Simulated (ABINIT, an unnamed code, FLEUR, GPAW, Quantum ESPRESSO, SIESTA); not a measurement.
Code comparison for InF3 (R-3c, 8 atoms in the cell)

Self-consistent single point.

```
InF3
1.0
    2.60214     1.50235     4.90751
   -2.60214     1.50235     4.90751
    0.00000    -3.00469     4.90751
In F
2 6
Direct
  0.50000   0.50000   0.50000
  0.00000   0.00000   0.00000
  0.39571   0.75000   0.10429
  0.60429   0.25000   0.89571
  0.10429   0.39571   0.75000
  0.89571   0.60429   0.25000
  0.75000   0.10429   0.39571
  0.25000   0.89571   0.60429
```

Shared settings, as the unnamed code writes them: kpoints.mp_grid.grid = 5 5 5; scf.occupations.method = fermi_dirac; scf.occupations.width = 0.05 eV. Potentials and cutoffs stand in the table.

| code | model | pressure (GPa) | largest force (eV/Å) | gap on the mesh (eV) | cutoff |
|---|---|---|---|---|---|
| FLEUR | PBEsol, all-electron FLAPW (FLEUR), scalar-relativistic valence | – | – | 4.242 | Kmax 4.6 1/bohr |
| SIESTA | GGA PBEsol, numerical atomic orbitals DZP, PseudoDojo PBEsol standard norm-conserving potentials (rewritten from UPF to PSML) | 2.13 | 0.180 | 3.969 | grid 300 Ry |
| ABINIT | PBEsol, PAW (JTH v2.0 PBE PAW, files made for PBE) | -0.43 | 0.064 | 4.150 | 653 eV |
| Quantum ESPRESSO | PBEsol, SSSP 1.1.2 precision (PBE) pseudopotentials | -0.18 | 0.024 | 4.155 | 75 Ry |
| GPAW | PBEsol, GPAW PAW datasets PBEsol (made by gpaw-setup) | – | 0.056 | 4.179 | 950 eV |
| unnamed code | PBEsol, default PAW files made with PBE | -0.47 | 0.040 | 4.182 | default |

A dash marks a value that a program does not give, or that is left out as unsure.

Gaps are read on the mesh.

The spread over the programs that give each value: pressure within 2.60 GPa; largest force within 0.156 eV/Å; gap on the mesh within 0.273 eV.

SIESTA uses small atom-centred bases, whose incompleteness enters pressures, forces and empty levels differently from a plane-wave cutoff. FLEUR treats all electrons, but the usual bases taken here (sphere radii, linearisation, local orbitals, empty states) were not tested for convergence, so the values are no reference for the others. The unnamed code's pressure is given at a fixed set of plane waves, as the other plane-wave codes print theirs; with its correction for the finite basis it is 0.26 GPa (the shift of 0.73 GPa shows how far the cutoff is from converged). The pressure of GPAW is left out: its cutoff lies under the one at which its stress was checked. In the pressure, SIESTA (by 2.56) lies more than 1 GPa from the median of the plane-wave programs. In the gap, SIESTA (by 0.198) lies more than 0.12 eV from the median of the plane-wave programs. In the force vectors, SIESTA (by 0.228) lies more than 0.08 eV/Å from the median of the plane-wave programs.

The starting cell comes from a database of computed structures (which also holds hypothetical and non-ambient phases and stackings), without a prior relaxation at this level.

Left out of this page: CP2K (unsound by tests on forces, stress, charge or solver warnings).

Keys are those of the unnamed code.
